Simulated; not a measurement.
# A computed series for Ag2O: response to strain

The parent structure is Ag2O (space group Pn-3m, No. 224; a = 4.7067 Å).

Strains are applied to the cell and any free atomic positions relax.

All numbers come from PBEsol, no spin-orbit coupling.

Notes on the quantities. energy relative to the base: free energy F.

```
case                      band gap  shortest interatomic distance  energy relative to the base  pressure
------------------------  --------  -----------------------------  ---------------------------  --------
base                          zero                        2.038 Å                   0 meV/atom   0.0 GPa
isotropic strain −3.00 %   0.17 eV                        1.977 Å                 +44 meV/atom  10.2 GPa
isotropic strain −2.40 %   0.13 eV                        1.989 Å                 +27 meV/atom   7.7 GPa
isotropic strain −0.60 %      zero                        2.026 Å                +1.6 meV/atom   1.7 GPa
```

Stability against distortions was not tested. No Hubbard U is applied, and correlation can decide whether such a compound is a metal. All final runs are without spin polarisation. Gaps under 0.05 eV, about the width of the smearing, are given as zero. The zero or small gap of Ag2O can change with the level of theory.
